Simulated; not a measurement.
zinc blende HgTe, (111) cell, strained to HgSe (held in plane at the lattice of HgSe): strain -5.87 and -5.87 % in plane, +4.69 % along the normal after relaxing.

```xyz
6
Lattice="4.4268 0.0000 0.0000 -2.2134 3.8337 0.0000 0.0000 0.0000 12.0595" Properties=species:S:1:pos:R:3 pbc="T T T"
Hg     0.0000     0.0000     0.0965
Te     0.0000     0.0000     2.9184
Hg     0.0000     2.5558     4.1163
Te     0.0000     2.5558     6.9382
Hg     2.2134     1.2779     8.1361
Te     2.2134     1.2779    10.9580
```

Levels used, each named beside its values: PBE (plane waves to 420 eV, PAW); PBE with spin-orbit coupling (plane waves to 420 eV, PAW); HSE06 (plane waves to 420 eV, PAW); HSE06 with spin-orbit coupling (plane waves to 420 eV, PAW). Geometries and values that name no level are of the first. Values not marked SOC have no spin–orbit coupling. Its k-point mesh 9×9×3, Fermi–Dirac width 0.01 eV. HSE06 ran on meshes of its own (6×6×2); its edges and gaps are taken over the mesh and over extra points off it, mostly where PBE has its edges.

All levels ran on one geometry.

```
level       mesh    gap (eV)  valence edge over the mean potential (eV)  conduction edge (eV)
---------  -----  ----------  -----------------------------------------  --------------------
PBE        9×9×3  under 0.05                                          –                     –
HSE06      6×6×2           …                                          –                     –
PBE+SOC    9×9×3  under 0.05                                          –                     –
HSE06+SOC  6×6×2           …                                          –                     –
```

Problem. Complete the blanks.

Solution. 
- HSE06, gap (eV): under 0.05
- HSE06+SOC, gap (eV): under 0.05
